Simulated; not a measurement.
Base system: Ge in the diamond structure (space group Fd-3m, No. 227; a = 5.700 Å).

Modification: a hydrostatic pressure of 3 GPa.

Levels (PAW): PBE-D3(BJ) (420 eV, no spin-orbit coupling); HSE06 (420 eV, no spin-orbit coupling); PBE+SOC (420 eV, noncollinear with spin-orbit coupling); HSE06+SOC (420 eV, spin-orbit coupling included).

At the geometry relaxed with PBE-D3(BJ), these levels gave the following band gaps, in shuffled order: (a) 0.22 eV, (b) 0.78 eV, (c) 0.88 eV, (d) 0.12 eV.

### Question
Match each gap to its level.

### Answer
(a) PBE-D3(BJ); (b) HSE06+SOC; (c) HSE06; (d) PBE+SOC.

Single-point levels were not relaxed again; they use the geometry named. The spin-orbit shifts are approximate. The cell under pressure was relaxed from Fd-3m only, with no symmetry-breaking start. The base started in C2/m and relaxed to Fd-3m at this level. A zero or small gap at this level can be the functional's error rather than a property of the material.
